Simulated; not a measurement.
The reference is NbSi$_{2}$ (space group P6_422, No. 181; a = 4.794 Å, c = 6.586 Å).

Structures relaxed with r2SCAN (plane waves to 500 eV, PAW, scalar-relativistic without spin-orbit coupling), earlier PAW set.

Base:

Simulated powder pattern, Cu Kα1, λ = 1.54056 Å (kinematic, ideal powder, no thermal factors, no anomalous dispersion; the 10 strongest lines at most, above 2 %, up to 2θ = 90°):

```
2θ (°)  I/Imax (%)    hkl
------  ----------  -----
25.34           67  (101)
34.74           30  (102)
37.49           15  (110)
40.00          100  (111)
41.08           35  (003)
43.57           17  (200)
46.84           63  (112)
69.16           19  (114)
69.33           19  (301)
74.29           15  (302)
```

One thing is altered: a hydrostatic pressure of 100 GPa.

Task: Predict the new powder pattern.

Result: 
Simulated powder pattern, Cu Kα1, λ = 1.54056 Å (kinematic, ideal powder, no thermal factors, no anomalous dispersion; the 10 strongest lines at most, above 2 %, up to 2θ = 90°):

```csv
2θ (°),I/Imax (%),hkl
28.04,71,(101)
38.22,31,(102)
41.85,15,(110)
44.55,100,(111)
44.85,37,(003)
48.71,17,(200)
52.01,63,(112)
76.85,20,(114)
78.32,18,(301)
83.95,16,(302)
```

The indices refer to the base's conventional cell; one index is shown for lines that coincide.

Load acts through the strain it causes; cell and atoms are relaxed under it. Whether these cells are dynamically stable was not tested. Competing high-pressure phases were not computed. All final runs are without spin polarisation. An odd electron count without spin: NbSi2.

The program is a code for electronic structure.
